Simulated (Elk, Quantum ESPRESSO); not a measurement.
# Equation of state of rock-salt HfC (space group 225): energy against volume (Elk, LDA)

```
CELL_PARAMETERS angstrom
      0.00000     2.22977     2.22977
      2.22977     0.00000     2.22977
      2.22977     2.22977     0.00000
ATOMIC_POSITIONS crystal
  Hf 0.00000 0.00000 0.00000
  C  0.50000 0.50000 0.50000
```

Level of theory: LDA (PW92), all-electron FP-LAPW, Elk's shipped species files, default APW+lo basis (Elk). Settings: xctype = 3; rgkmax = 7.98; stype = 3; swidth = 0.00183747 Ha; ngridk = 22 22 22; rmtscf = 0.86; sphere radii = {Hf: 2.408, C: 1.548} bohr. The cell above is the first row's. The rows scale it uniformly. In all rows fractional positions and the k mesh are held. E is the free energy at the stated smearing, counted from the lowest row.

| V (Å^3/atom) | E (meV/atom) |
|---|---|
| 11.086 | ? |
| 11.327 | 32.48 |
| 11.568 | 12.48 |
| 11.809 | 2.01 |
| 12.050 | 0.00 |
| 12.291 | 5.62 |
| 12.532 | 18.23 |
| 12.773 | 37.03 |
| 13.014 | 61.57 |

Q: Using the third-order Birch-Murnaghan form, a cubic in V^(-2/3), estimate the missing E at V = 11.086 from the other rows, showing the fit.

A: With u = V^(-2/3) - 0.189, the rows have u = 0.009270, 0.006506, 0.003837, 0.001258, -0.001238, -0.003653, -0.005991, -0.008258. Least squares gives E = 1.893 - 2278.35·u + 600212·u² + 144346·u³. Residuals (row less fit): 0.014, -0.036, 0.014, 0.023, -0.013, 0.012, -0.024, 0.012; standard error 0.029 (degrees of freedom: 4). Its minimum lies at u = 0.001897, so V0 = (0.190897)^(-3/2) = 11.99. There d²E/du² = 1202000 and d³E/du³ = 866100, so B0 = (4/9) × 11.99^(-7/3) × 1202000 × 0.160218 = 260 GPa (the last factor turns the table's units into GPa), and B0' = 4 + (2/3) × 0.190897 × (866100)/1202000 = 4.1. At the withheld row, u = 0.012133, so E = 1.893 - 2278.35 × 0.012133 + 600212 × 0.012133² + 144346 × 0.012133³ = 62.865 meV/atom. The calculation gives 63.16 meV/atom, 0.295 meV/atom above the prediction (0.5 % of the range of E in the table). The row lies outside the fitted rows, so this is an extrapolation. From the scatter of the fitted rows alone, a prediction at this place has a standard error of 0.085 meV/atom, so the miss is 3.5 times that.

Carrying the step between the two nearest rows on in a straight line would have given 52.48, off by 10.68; series whose last step already gives the withheld value aren't shown. The scan was laid around a cell of about the measured size, scaled by a guess for this functional. The runs keep the symmetry of the cell, so they don't test it for distortions. A plane-wave scan with LDA in another parametrisation, PZ (Quantum ESPRESSO, GBRV), gives V0 = 12.00 Å^3/atom and B0 = 265 GPa; a Birch-Murnaghan fit to all rows here lies -0.1 % from it in V0 and -2 % in B0; the two differ in basis, in the LDA parametrisation and in the treatment of the core (pseudopotentials against all electrons), and may differ in mesh. Values depend on the basis (sphere radii, cutoffs, local orbitals), which need not be converged. Spin-orbit coupling is off. Sphere radii are the same in all rows. Cutoffs and mesh are single choices, not tested for convergence of this quantity. Series with a scatter that would blur these digits, or in which a gap closes, are not shown. Nor are scans whose minimum lies at an end fitted in this form.

Terms beyond the fitted order, or numerical noise in single rows, can give a miss of this size; the table doesn't tell which.
